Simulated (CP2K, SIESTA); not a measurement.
A SIESTA input for a self-consistent single point of I (P1, 4 atoms in the cell) (DFT, GGA PBE, numerical atomic orbitals DZP, PseudoDojo PBE standard norm-conserving potentials (rewritten from UPF to PSML)):

```
# files in the folder: I.psml (PseudoDojo PBE standard)
SystemName  I
SystemLabel i

NumberOfAtoms                4
NumberOfSpecies              1
%block ChemicalSpeciesLabel
  1 53 I
%endblock ChemicalSpeciesLabel
LatticeConstant              1.0 Bohr
%block LatticeVectors
     4.525894068   -6.869154463   -0.000000000
     4.525894068    6.869154463    0.000000000
     0.000000000    0.000000000   18.500418760
%endblock LatticeVectors
AtomicCoordinatesFormat      ScaledCartesian
%block AtomicCoordinatesAndAtomicSpecies
     7.691195759    0.058758747   16.241721134  1
     5.913026290   -0.008572705    7.105178327  1
     3.070194552   -0.017736157   11.500655819  1
     1.429159674   -0.032449886    2.153263739  1
%endblock AtomicCoordinatesAndAtomicSpecies

XC.functional                GGA
XC.authors                   PBE
PAO.BasisSize                DZP
PAO.EnergyShift              0.005 Ry
MeshCutoff                   400 Ry
%block kgrid.MonkhorstPack
    3   0   0  0.0
    0   3   0  0.0
    0   0   2  0.0
%endblock kgrid.MonkhorstPack
OccupationFunction           FD
ElectronicTemperature        232.09 K

MaxSCFIterations             150
SCF.Mixer.Method             Pulay
SCF.Mixer.Weight             0.2
SCF.Mixer.History            8
SCF.DM.Tolerance             1.0E-05
Diag.ParallelOverK           true
WriteForces                  true
```

### Question
Translate this input to CP2K.

### Answer
This is the input that was run; spellings and numerical settings could be chosen otherwise.

```
&GLOBAL
  PROJECT calc
  RUN_TYPE ENERGY_FORCE
  PRINT_LEVEL LOW
&END GLOBAL
&FORCE_EVAL
  METHOD Quickstep
  STRESS_TENSOR ANALYTICAL
  &DFT
    BASIS_SET_FILE_NAME BASIS_MOLOPT
    POTENTIAL_FILE_NAME GTH_POTENTIALS
    &QS
      METHOD GPW
      EPS_DEFAULT 1E-11
    &END QS
    &MGRID
      CUTOFF 400
      REL_CUTOFF 50
      NGRIDS 4
    &END MGRID
    &SCF
      SCF_GUESS ATOMIC
      EPS_SCF 1E-6
      MAX_SCF 100
      ADDED_MOS 6
      &DIAGONALIZATION
        ALGORITHM STANDARD
      &END DIAGONALIZATION
      &MIXING
        METHOD BROYDEN_MIXING
        ALPHA 0.2
        NBUFFER 8
      &END MIXING
      &SMEAR ON
        METHOD FERMI_DIRAC
        ELECTRONIC_TEMPERATURE [K] 232.09
      &END SMEAR
    &END SCF
    &KPOINTS
      SCHEME MONKHORST-PACK 3 3 2
      GAMMA_CENTERED T
    &END KPOINTS
    &XC
      &XC_FUNCTIONAL PBE
      &END XC_FUNCTIONAL
    &END XC
    &PRINT
      &MO
        EIGENVALUES T
        OCCUPATION_NUMBERS T
        NDIGITS 8
        FILENAME mo
        &EACH
          QS_SCF 0
        &END EACH
        ADD_LAST NUMERIC
      &END MO
      &MULLIKEN OFF
      &END MULLIKEN
    &END PRINT
  &END DFT
  &SUBSYS
    &CELL
      A 4.35307400 0.00000000 0.00000000
      B -1.71768300 3.99985200 0.00000000
      C 0.00000000 0.00000000 9.79000000
      PERIODIC XYZ
    &END CELL
    &COORD
      I        2.21329548     3.41573361     8.59474869
      I        1.72534151     2.61038341     3.75989845
      I        0.90171190     1.35150999     6.08588497
      I        0.43043311     0.62207698     1.13945810
    &END COORD
    &KIND I
      BASIS_SET DZVP-MOLOPT-SR-GTH-q7
      POTENTIAL GTH-PBE-q7
    &END KIND
  &END SUBSYS
  &PRINT
    &FORCES ON
    &END FORCES
    &STRESS_TENSOR ON
    &END STRESS_TENSOR
  &END PRINT
&END FORCE_EVAL
```

Basis settings and potentials, where a program has them, do not carry over. This input uses DFT PBE, GPW, DZVP-MOLOPT-SR-GTH basis, GTH-PBE potentials (GTH_POTENTIALS).

The starting cell has typed, rounded lattice constants, without a prior relaxation at this level. For this run, on top of that: atoms moved at random.
